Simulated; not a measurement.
We look at the formation energy of C34F (F-43m) from the elements. Reaction: 34 C (graphite) + 1/2 F2 (gas) → C34F (F-43m). The sign is products less reactants. The value is per atom of the solid.

C34F (F-43m), 35 atoms in the cell; this is a structure built by hand that this text hasn't matched to a measured one, k-point mesh 6×6×6 on the run's own vectors. The cell has an odd number of electrons and was run with no starting moments, so a lower magnetic state isn't ruled out.
```yaml
crystal:
  lattice:
    - [3.39648, 1.96096, 5.54642]
    - [-3.39648, 1.96096, 5.54642]
    - [0.00000, -3.92192, 5.54642]
  atoms:
    - { symbol: C, position: [0.12532, 0.12532, 0.12532] }
    - { symbol: C, position: [0.87532, 0.87532, 0.87532] }
    - { symbol: C, position: [0.85112, 0.21673, 0.21673] }
    - { symbol: C, position: [0.14988, 0.78381, 0.78381] }
    - { symbol: C, position: [0.21673, 0.85112, 0.21673] }
    - { symbol: C, position: [0.78381, 0.78381, 0.14988] }
    - { symbol: C, position: [0.21673, 0.21673, 0.21673] }
    - { symbol: C, position: [0.78381, 0.14988, 0.78381] }
    - { symbol: C, position: [0.21673, 0.21673, 0.85112] }
    - { symbol: C, position: [0.78381, 0.78381, 0.78381] }
    - { symbol: C, position: [0.37066, 0.37066, 0.99609] }
    - { symbol: C, position: [0.37066, 0.99609, 0.76389] }
    - { symbol: C, position: [0.37066, 0.76389, 0.37066] }
    - { symbol: C, position: [0.62993, 0.62993, 0.23686] }
    - { symbol: C, position: [0.62993, 0.00458, 0.62993] }
    - { symbol: C, position: [0.62993, 0.23686, 0.00458] }
    - { symbol: C, position: [0.99609, 0.76389, 0.37066] }
    - { symbol: C, position: [0.76389, 0.37066, 0.37066] }
    - { symbol: C, position: [0.37066, 0.99609, 0.37066] }
    - { symbol: C, position: [0.62993, 0.62993, 0.00458] }
    - { symbol: C, position: [0.00458, 0.62993, 0.23686] }
    - { symbol: C, position: [0.23686, 0.62993, 0.62993] }
    - { symbol: C, position: [0.37066, 0.37066, 0.76389] }
    - { symbol: C, position: [0.99609, 0.37066, 0.37066] }
    - { symbol: C, position: [0.76389, 0.37066, 0.99609] }
    - { symbol: C, position: [0.00458, 0.23686, 0.62993] }
    - { symbol: C, position: [0.23686, 0.62993, 0.00458] }
    - { symbol: C, position: [0.62993, 0.00458, 0.23686] }
    - { symbol: C, position: [0.76389, 0.99609, 0.37066] }
    - { symbol: C, position: [0.37066, 0.76389, 0.99609] }
    - { symbol: C, position: [0.99609, 0.37066, 0.76389] }
    - { symbol: C, position: [0.23686, 0.00458, 0.62993] }
    - { symbol: C, position: [0.62993, 0.23686, 0.62993] }
    - { symbol: C, position: [0.00458, 0.62993, 0.62993] }
    - { symbol: F, position: [0.62532, 0.62532, 0.62532] }
```

C (graphite, P6₃/mmc), 4 atoms in the cell, k-point mesh 18×18×6 on the run's own vectors. Conventional cell: a = b = 2.4650 Å, c = 6.7419 Å, α = β = 90.00°, γ = 120.00°.

An isolated F2 molecule (singlet) in a box of 11 × 11 × 13 Å.

Computed with an electronic-structure code (plane waves, PAW), the program's default PAW set, cutoff 420 eV, 500 eV for r2SCAN. The structures are at rest with PBE+D3(BJ); other levels are single points on them. Neutral cells; Fermi-Dirac smearing of at most 0.05 eV in the solids, energies taken to zero width. The lattices are those relaxed with PBE+D3(BJ), so at other levels the solids can be strained, which adds to the spread. Larger cells are relaxed from a start prepared with the learned potential CHGNet, on a coarser mesh till forces fall under 0.03 eV/Å, which some starts already meet. A dispersion term (D3(BJ), or D4 for r2SCAN) was computed beside these levels and is taken off wherever the name lacks it. The PAW files were made for PBE and serve at the other functionals too. Space groups of crystals are read within 0.01 Å. Nuclei at rest; no vibrational terms. The structures are the rest points that the relaxations reached, not proven lowest.

Problem. Estimate the value that PBE returns for this input.

Solution. 0.20 eV/atom, for 34 C (graphite) + 1/2 F2 (gas) → C34F (F-43m).

Problem. What do the other levels give, and how wide is the spread?

Solution. 
```csv
Level,value (eV/atom),less PBE
PBE+D3(BJ),0.19,-0.01
r2SCAN+D4,0.21,0.01
```

The levels shown span only 0.02 eV/atom, too little to tell them apart.

The program is a code for electronic structure.
